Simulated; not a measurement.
For antifluorite Li₂Te, PBEsol (plane waves, PAW) gives:

```
Item                                   Result
-----------------------------  --------------
lattice parameter a                   6.444 Å
bulk modulus B0                      27.2 GPa
cohesive energy                  3.09 eV/atom
band gap at the measured cell         2.39 eV
enthalpy of formation          -1.028 eV/atom
```

What does HSE06 (plane waves, PAW) give for the same quantities?


- lattice constant a: 6.480 Å (grows by 0.6 %)
- bulk modulus: 27.3 GPa (stays essentially unchanged)
- cohesive energy: 2.94 eV/atom (falls by 0.15 eV/atom)
- band gap at the measured cell: 3.20 eV (goes up by 0.81 eV)
- formation enthalpy: -1.175 eV/atom (moves by -0.147 eV/atom)

For comparison: lattice constant a 6.517 Å (measured, temperature not stated, not corrected to a static lattice; as tabulated in Syrotyuk et al. (2015), arXiv:1510.06546); formation enthalpy -1.229 eV/atom (measured, 298 K, copied from a table, unchecked, no zero-point or thermal correction; as tabulated in Wang et al. (2021), doi:10.1038/s41598-021-94550-5).

Changes are worked out from the printed values.

Unless a cell is named, each level is at its own relaxed cell (PBEsol 22.30, HSE06 22.68 Å³/atom).

Levels without +SOC leave out spin–orbit coupling, which shifts energies and cells of such heavy elements.

Spin–orbit coupling is included only where a level's name says +SOC; with heavier elements it mostly lowers gaps and can invert bands. Density-functional gaps are differences of (generalised) Kohn–Sham levels.

The program's density-functional and Hartree–Fock values are scalar-relativistic unless marked +SOC, with PAW data made under PBE.
